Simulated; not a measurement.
The parent structure is TiC in the rock salt structure (space group Fm-3m, No. 225; a = 4.333 Å; relaxed with 0.1 eV smearing). Axes: x, y, z lie along the cube axes.

All numbers come from PBE, no spin-orbit coupling.

For the base:

The shortest interatomic distance is 4.094 bohr.

Now apply this change: uniaxial strain ε_xx = −0.67 %, all other strain components held at zero; the atoms relax in the strained cell.

### Question
What happens to the energy relative to the base?

### Answer
The energy grows by 0.8 meV/atom.

### Question
How does this affect the shortest interatomic distance?

### Answer
The shortest interatomic distance drops by 0.027 bohr to 4.067 bohr.

### Question
Predict the new stress.

### Answer
The stress (xx, yy, zz, yz, xz, xy; compression positive) amounts to (3.6, 0.8, 0.8, 0.0, 0.0, 0.0) GPa.

Stability against distortions was not tested. The final runs are not spin-polarised.
